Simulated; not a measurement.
## PbI₂ (R-3m, No. 166, 6 atoms in the primitive cell; a and c are those of the hexagonal cell, three times as large; start mp-569595): properties by level of theory

| level (code) | lattice constant a (Å) | lattice parameter c (Å) |
|---|---|---|
| PBE | 4.675 | 47.049 |
| PBEsol | 4.541 | 42.692 |
| PBE-D3(BJ) | 4.555 | 42.101 |
| PBE-D4 | 4.547 | 41.993 |

Caveats: the relaxation could not lower the start's symmetry, so the cell can be a saddle point above a distorted one (PBE, PBEsol, PBE-D3(BJ), PBE-D4). The program's density-functional and Hartree–Fock values are scalar-relativistic unless marked +SOC, with PAW data made under PBE.

Static lattice: no zero-point or thermal effects.

A start named mp-… is a Materials Project structure, which need not be a measured phase.

The program is an electronic-structure code.
